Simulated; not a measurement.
Base system: WSi$_{2}$ (space group I4/mmm, No. 139; a = 3.185 Å, c = 7.773 Å; relaxed with 0.1 eV smearing). Axes: x, y, z lie along a, b, c of the conventional cell.

Computed with LDA (plane waves to 420 eV, PAW, spin-orbit coupling left out).

Base values:

```
Property                         Value
-----------------------------  -------
Shortest interatomic distance  2.571 Å
Pressure                       0.0 GPa
```

Modification: compressive biaxial strain of 1.50 % in the plane normal to [001], as in epitaxy on a mismatched substrate; the out-of-plane cell vector and the atoms relax.

Question: Estimate the effect on the ratio −ε⊥/ε∥, shortest interatomic distance, energy relative to the base and pressure.

Answer: The ratio −ε⊥/ε∥ amounts to 0.40; the shortest interatomic distance hardly moves (from 2.571 Å to 2.569 Å), but only because the shortest pair changes: it is Si–Si in the base and W–Si under strain, where W–Si has shrunk from 2.593 Å; the energy increases by 10 meV/atom; the pressure (mean of the normal stresses, compression positive) goes from zero to 5.8 GPa.

No phonon test of stability was made. The final runs are not spin-polarised.

The program is an electronic-structure code.
